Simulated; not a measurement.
Short convergence ladders for a (001) slab of Ge (cut from hexagonal-diamond, or lonsdaleite-type, Ge of space group no. 194, not the ordinary cubic diamond phase; 4 atoms in the cell)

```
Ge
1.0
    3.97760     0.00000     0.00000
   -1.98880     3.44470     0.00000
    0.00000     0.00000    19.74030
Ge
4
Cartesian
  1.98880   1.14823   7.00001
  0.00000   2.29647  12.74029
  0.00000   2.29647  10.28320
  1.98880   1.14823   9.45710
```

Base method: LDA (PW92), default PAW files made with PBE (plane waves).

Base settings: basis.ecutwfc = 420 eV; kpoints.mp_grid.grid = 9 9 1; hamiltonian.xc = lda; hamiltonian.pseudopotentials = {kind: paw} (the program's default PAW files); scf.occupations.method = fermi_dirac; scf.occupations.width = 0.1 eV.

The count of work is k-points × plane waves × bands × iterations; it is no time. Core times come from one kind of shared machine, to one figure; runs under 30 s give none.

**The k-point mesh**

Only quantities that move along the ladder and can be compared are tabulated.

```tsv
kpoints.mp_grid.grid	free energy less the last step's (meV/atom)	largest difference of a force vector from the last step's (eV/Å)	count of work / last
2 2 1	98.11	0.397	0.035
3 3 1	149.65	0.266	0.053
4 4 1	39.71	0.109	0.062
5 5 1	7.37	0.015	0.077
6 6 1	7.53	0.019	0.11
7 7 1	1.99	0.020	0.12
8 8 1	0.87	0.007	0.15
9 9 1	0.38	0.005	0.18
10 10 1	0.38	0.006	0.22
11 11 1	0.24	0.004	0.25
13 13 1	0.11	0.002	0.32
15 15 1	-0.05	0.001	0.42
18 18 1	-0.01	0.000	0.57
21 21 1	0.00	0.000	0.74
25 25 1	0.00	0.000	1.0
```

Coarsest kpoints.mp_grid.grid that holds the free energy within 5 meV/atom of the last step, with all finer ones: 7 7 1, at 0.12 of the last step's count of work; the step before is off by 7.5 meV/atom.

Coarsest kpoints.mp_grid.grid that holds the forces within 0.01 eV/Å of the last step, with all finer ones: 8 8 1, at 0.15 of the last step's count of work; the step before is off by 0.020 eV/Å.

Two neighbours can agree and both be off: 5 5 1 and 6 6 1 differ by 0.16 meV/atom in the free energy, yet lie about 7.5 meV/atom from the last step.

**The depth of the slab**

Surface energy = (E_slab − N e_bulk)/2A, with e_bulk from the bulk crystal on its finest mesh (240 k-points); errors per atom of slab and bulk, whose meshes differ, grow with N.

The mesh stays at the base's, so the ladder's end is converged at best in this setting alone.

Only quantities that move along the ladder and can be compared are tabulated.

| atoms | unrelaxed surface energy (J/m²) | count of work / last | core time / last (rough) |
|---|---|---|---|
| 4 | 2.199 | 0.076 | – |
| 8 | 2.172 | 0.20 | – |
| 12 | 2.150 | 0.43 | 0.4 |
| 16 | 2.141 | 0.69 | 0.6 |
| 20 | 2.138 | 1.0 | 1 |

Smallest size that holds the unrelaxed surface energy within 0.01 J/m² of the last step, with all finer ones: 16; the step before is off by 0.012 J/m².

On the base run: the starting cell comes from a database of computed structures (which also holds hypothetical and non-ambient phases and stackings), without a prior relaxation at this level. The slab is cut from that crystal, and its faces are unrelaxed. The cut breaks three of the four bonds of each outermost atom, so the surface energies are those of a costly termination; a cut through the vertical bonds would break only one per surface atom. Its lattice was rescaled by up to half a per cent. Spin polarisation is off, though cut faces can carry moments; the slab shows no gap.

Keys are those of the program.
